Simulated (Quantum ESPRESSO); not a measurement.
Output of a Quantum ESPRESSO run (abridged):

```
     Message from routine setup:
     using ibrav=0 with symmetry is DISCOURAGED, use correct ibrav instead
     G-vector sticks info
     --------------------
     sticks:   dense  smooth     PW     G-vecs:    dense   smooth      PW
     Sum         609     489    145                72723    52191    8471

     bravais-lattice index     =            0
     lattice parameter (alat)  =       6.2053  a.u.
     unit-cell volume          =    1525.6044 (a.u.)^3
     number of atoms/cell      =            8
     number of atomic types    =            2
     number of electrons       =        64.00
     number of Kohn-Sham states=           38
     kinetic-energy cutoff     =      40.0000  Ry
     charge density cutoff     =     200.0000  Ry
     scf convergence threshold =      1.0E-10
     mixing beta               =       0.3000
     number of iterations used =            8  local-TF  mixing
     Exchange-correlation=  SLA  PW   PBX  PBC
                           (   1   4   3   4   0   0   0)

     crystal axes: (cart. coord. in units of alat)
               a(1) = (   1.000000   0.000000   0.000000 )
               a(2) = (  -1.000000   1.000000   0.000000 )
               a(3) = (   0.000000   0.000000   6.384760 )

     reciprocal axes: (cart. coord. in units 2 pi/alat)
               b(1) = (  1.000000  1.000000 -0.000000 )
               b(2) = (  0.000000  1.000000  0.000000 )
               b(3) = (  0.000000 -0.000000  0.156623 )

     ./f_pbe_v1.4.uspp.F.UPF
     Pseudo is Ultrasoft, Zval =  7.0
     Using radial grid of  799 points,  4 beta functions with:
     Q(r) pseudized with  8 coefficients,  rinner =    0.950   0.950   0.950

     ./na_pbe_v1.5.uspp.F.UPF
     Pseudo is Ultrasoft, Zval =  9.0
     Using radial grid of  819 points,  5 beta functions with:
     Q(r) pseudized with  8 coefficients,  rinner =    1.250   1.250   1.250
   [... lines left out ...]
         4        F      tau(   4) = (  0.0000000  0.0000000  0.5553730  )
         5        Na     tau(   5) = (  0.0000000  0.0000000  0.4446270  )
         6        Na     tau(   6) = (  0.0000000  0.5000000  0.3338770  )
         7        Na     tau(   7) = (  0.0000000  0.0000000  0.6661230  )
         8        Na     tau(   8) = (  0.0000000  0.5000000  0.5553730  )

     number of k points=     6  Fermi-Dirac smearing, width (Ry)=  0.0007
                       cart. coord. in units 2pi/alat
        k(    1) = (   0.0000000   0.0000000   0.0000000), wk =   0.0800000
        k(    2) = (   0.0000000   0.2000000   0.0000000), wk =   0.3200000
        k(    3) = (   0.0000000   0.4000000   0.0000000), wk =   0.3200000
        k(    4) = (   0.2000000   0.2000000   0.0000000), wk =   0.3200000
        k(    5) = (   0.2000000   0.4000000   0.0000000), wk =   0.6400000
        k(    6) = (   0.4000000   0.4000000   0.0000000), wk =   0.3200000

     Dense  grid:    72723 G-vectors     FFT dimensions: (  27,  40, 180)

     Smooth grid:    52191 G-vectors     FFT dimensions: (  25,  36, 160)

     Initial potential from superposition of free atoms

     starting charge      63.9748, renormalised to      64.0000

     negative rho (up, down):  4.237E-04 0.000E+00
     Self-consistent Calculation

     iteration #  1     ecut=    40.00 Ry     beta= 0.30
     Davidson diagonalization with overlap

---- Real-time Memory Report at c_bands before calling an iterative solver
           188 MiB given to the printing process from OS
            76 MiB allocation reported by mallinfo(arena+hblkhd)
------------------
     ethr =  1.00E-02,  avg # of iterations =  5.0

     negative rho (up, down):  4.880E-06 0.000E+00

     total energy              =    -576.91934982 Ry
     estimated scf accuracy    <       1.01095208 Ry

     iteration #  2     ecut=    40.00 Ry     beta= 0.30
     Davidson diagonalization with overlap

---- Real-time Memory Report at c_bands before calling an iterative solver
           241 MiB given to the printing process from OS
           109 MiB allocation reported by mallinfo(arena+hblkhd)
------------------
     ethr =  1.58E-03,  avg # of iterations =  1.0

     total energy              =    -576.74612067 Ry
     estimated scf accuracy    <       0.49429832 Ry

   [... lines left out ...]
     estimated scf accuracy    <       0.08842960 Ry

   [... 19 blocks of this kind left out ...]

     iteration # 23     ecut=    40.00 Ry     beta= 0.30
     Davidson diagonalization with overlap

---- Real-time Memory Report at c_bands before calling an iterative solver
           254 MiB given to the printing process from OS
           121 MiB allocation reported by mallinfo(arena+hblkhd)
------------------
     ethr =  1.87E-12,  avg # of iterations =  2.2

     negative rho (up, down):  1.713E-04 0.000E+00

     total energy              =    -576.78197721 Ry
     estimated scf accuracy    <          4.4E-10 Ry

     iteration # 24     ecut=    40.00 Ry     beta= 0.30
     Davidson diagonalization with overlap

---- Real-time Memory Report at c_bands before calling an iterative solver
           254 MiB given to the printing process from OS
           121 MiB allocation reported by mallinfo(arena+hblkhd)
------------------
     ethr =  6.89E-13,  avg # of iterations =  2.2

     negative rho (up, down):  1.712E-04 0.000E+00
     End of self-consistent calculation

          k = 0.0000 0.0000 0.0000 (  6503 PWs)   bands (ev):

   -50.8619 -50.8619 -50.4740 -50.4657 -22.9657 -22.9595 -22.7405 -22.7404
   -22.7404 -22.7404 -22.6822 -22.6211 -22.3894 -22.3894 -22.3636 -22.3635
   -22.3554 -22.1941 -22.0096 -21.9809  -4.5534  -4.2412  -3.8123  -3.7212
    -3.7212  -3.5721  -3.5721  -3.4918  -3.4114  -3.4114  -3.3583  -3.3583
     2.2193   2.3757   3.2749   4.0170   4.3538   5.8679

     occupation numbers
     1.0000   1.0000   1.0000   1.0000   1.0000   1.0000   1.0000   1.0000
     1.0000   1.0000   1.0000   1.0000   1.0000   1.0000   1.0000   1.0000
     1.0000   1.0000   1.0000   1.0000   1.0000   1.0000   1.0000   1.0000
     1.0000   1.0000   1.0000   1.0000   1.0000   1.0000   1.0000   1.0000
     0.0000   0.0000   0.0000   0.0000   0.0000   0.0000

          k = 0.0000 0.2000 0.0000 (  6501 PWs)   bands (ev):

   -50.8605 -50.8605 -50.4718 -50.4650 -23.0375 -23.0257 -22.9723 -22.9489
   -22.7358 -22.7358 -22.7125 -22.6724 -22.4545 -22.4220 -22.3823 -22.3614
   -22.0229 -21.9523 -21.8635 -21.8393  -4.5106  -4.3718  -4.0776  -3.9763
    -3.7636  -3.7135  -3.7076  -3.5797  -3.5412  -3.4423  -3.4360  -3.4004
     2.8723   2.9781   3.9346   4.6307   4.9811   6.3543

     occupation numbers
     1.0000   1.0000   1.0000   1.0000   1.0000   1.0000   1.0000   1.0000
     1.0000   1.0000   1.0000   1.0000   1.0000   1.0000   1.0000   1.0000
     1.0000   1.0000   1.0000   1.0000   1.0000   1.0000   1.0000   1.0000
     1.0000   1.0000   1.0000   1.0000   1.0000   1.0000   1.0000   1.0000
     0.0000   0.0000   0.0000   0.0000   0.0000   0.0000

   [... 4 blocks of this kind left out ...]

     the Fermi energy is     1.7141 ev

!    total energy              =    -576.78197722 Ry
     estimated scf accuracy    <          3.5E-11 Ry
     smearing contrib. (-TS)   =       0.00000000 Ry
     internal energy E=F+TS    =    -576.78197722 Ry

     The total energy is F=E-TS. E is the sum of the following terms:
     one-electron contribution =   -3202.35684428 Ry
     hartree contribution      =    1618.36312325 Ry
     xc contribution           =     -95.45447959 Ry
     ewald contribution        =    1102.66622341 Ry

     convergence has been achieved in  24 iterations

     Forces acting on atoms (cartesian axes, Ry/au):

     atom    1 type  1   force =     0.00000000    0.00000000   -0.00056520
     atom    2 type  1   force =     0.00000000    0.00000000   -0.00579405
     atom    3 type  1   force =     0.00000000    0.00000000    0.00579405
     atom    4 type  1   force =     0.00000000    0.00000000    0.00056520
     atom    5 type  2   force =     0.00000000   -0.00000000   -0.00024894
     atom    6 type  2   force =     0.00000000    0.00000000    0.00030848
     atom    7 type  2   force =     0.00000000    0.00000000   -0.00030848
     atom    8 type  2   force =     0.00000000   -0.00000000    0.00024894

     Total force =     0.008252     Total SCF correction =     0.000013

          total   stress  (Ry/bohr**3)                   (kbar)     P=        2.37
   0.00000442  -0.00000000   0.00000000            0.65       -0.00        0.00
  -0.00000000   0.00000442   0.00000000           -0.00        0.65        0.00
   0.00000000   0.00000000   0.00003951            0.00        0.00        5.81

   JOB DONE.
```

Question: Write an input that gives this output.

Answer: Other spellings and defaults could give the same log, and not every line can be read from it. The input that was run (DFT, PBE, plane waves, GBRV 1.5 ultrasoft (PBE) pseudopotentials):

```fortran
&CONTROL
   calculation = 'scf'
   outdir = './work'
   pseudo_dir = './'
   verbosity = 'high'
   tprnfor = .true.
   tstress = .true.
/
&SYSTEM
   ibrav = 0
   celldm(1) = 6.205342808
   nat = 8
   ntyp = 2
   ecutwfc = 40
   ecutrho = 200
   occupations = 'smearing'
   smearing = 'fermi-dirac'
   degauss = 0.000734986
/
&ELECTRONS
   conv_thr = 1e-10
   mixing_beta = 0.3
   mixing_mode = 'local-TF'
/
ATOMIC_SPECIES
F     18.9984  f_pbe_v1.4.uspp.F.UPF
Na    22.9898  na_pbe_v1.5.uspp.F.UPF
ATOMIC_POSITIONS {crystal}
F     0.000000000    0.500000000    0.444627000
F     0.000000000    0.000000000    0.333877000
F     0.000000000    0.500000000    0.666123000
F     0.000000000    0.000000000    0.555373000
Na    0.000000000    0.000000000    0.444627000
Na    0.000000000    0.500000000    0.333877000
Na    0.000000000    0.000000000    0.666123000
Na    0.000000000    0.500000000    0.555373000
K_POINTS {automatic}
5 5 1  0 0 0
CELL_PARAMETERS {alat}
   1.000000000     0.000000000     0.000000000
  -1.000000000     1.000000000     0.000000000
   0.000000000     0.000000000     6.384760178
```

The starting cell has typed, rounded lattice constants, without a prior relaxation at this level. The slab is cut from that crystal, and its faces are unrelaxed. Its lattice was rescaled by up to half a per cent. Spin polarisation is off, which suits this closed-shell NaF (001) slab with its filled bands; a gap of a slab can lie between surface states.
